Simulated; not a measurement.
Start from BP in the zinc blende structure (space group F-43m, No. 216; a = 4.5483 Å). Axes: x, y, z lie along the cube axes.

Level of theory: PBE, PAW, 420 eV (no spin-orbit coupling), earlier PAW set.

Free-standing slabs (2 atom(s) a layer) normal to [110] with 15 Å of vacuum; in-plane cell held at bulk.

One change was made to it. Results:

The excess energy per area of both faces (slab less bulk energy over the cell's area: twice a surface energy) is 3.92 J/m²; the smallest direct gap decreases by 2.295 eV to 1.10 eV; the band gap shrinks by 1.005 eV (1.25 eV → 0.24 eV).

**Question.** What was done to the base?
A) 7 layers
B) 6 layers
C) 2 layers
D) 5 layers
E) 4 layers

**Answer.** A, 7 layers. For comparison, the band gap in the other runs: 2 layers gives 1.37 eV; 6 layers gives 0.50 eV; 4 layers gives 0.63 eV; 5 layers gives 0.55 eV.

The excess energy carries the mismatch between the slab's and the bulk's meshes. Whether these cells are dynamically stable was not tested. A zero or small gap of BP can be the functional's error rather than a property of the material.
